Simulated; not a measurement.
System: zinc-blende ZnO (metastable phase). Method: HSE06 (PAW).

Settings: plane-wave cutoff 460 eV, 8×8×8 k mesh, Fermi–Dirac smearing 0.01 eV, scalar-relativistic PAW data made under PBE.

The volume scan:

```csv
V (Å³/atom),E − E_lowest (meV/atom),P (GPa)
11.334,14.33,8.32
11.632,3.05,3.88
11.821,0.00,1.37
12.229,2.74,-3.39
12.527,11.87,-6.36
```

Task: Estimate the bulk modulus from the pressures at 11.821 and 12.229 Å³/atom, and compare it with a fit to all energies.

Result: B = −V dP/dV. Between V = 11.821 and 12.229 Å³/atom, dP/dV = (-3.39 − (1.37))/(12.229 − 11.821) = -11.7 GPa per Å³/atom; at the midpoint 12.025 Å³/atom this gives B ≈ 140 GPa. The third-order Birch–Murnaghan fit gives V0 = 11.931 Å³/atom, B0 = 145 GPa, B′ = 4.4, which lies 3 % above that estimate.

Note: the relaxation could not lower the start's symmetry, so the cell can be a saddle point above a distorted one.
